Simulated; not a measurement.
Consider the following.

```xyz
4
Lattice="3.3010 0.0000 0.0000 0.0000 5.6003 0.0000 0.0000 0.0000 3.6237" Properties=species:S:1:pos:R:3 pbc="T T T"
Sn     0.0000     1.3591     1.9659
Sn     1.6505     4.2412     0.1541
O      0.0000     4.9100     2.5637
O      1.6505     0.6903     0.7519
```

Method: PBEsol+D3BJ, rigid bands (plane waves, PAW, scalar-relativistic). How the cell was made: cell and atoms relaxed with PBEsol+d3bj.

### Question
What conductivity effective mass do dilute holes have at 300 K?

### Answer
4.0 (x), 0.54 (y), 0.97 (z) mₑ.

### Question
Predict the electron conductivity mass (n e² τ/σ) at 300 K, by direction if it differs.

### Answer
0.142 (x), 0.42 (y), 0.56 (z) mₑ.

### Question
And the band gap?

### Answer
1.00 eV at this level; semilocal functionals usually fall short of the measured gap.

Rigid bands, one relaxation time for all states, no polarons. Spin-orbit coupling is left out; it can shift the band edges and change the masses somewhat. Geometry: cell and atoms relaxed with PBEsol+D3(BJ).

SnO (Pmn2_1) is not the form stable at room temperature and pressure; it is a metastable, high-pressure, high- or low-temperature or hypothetical form.
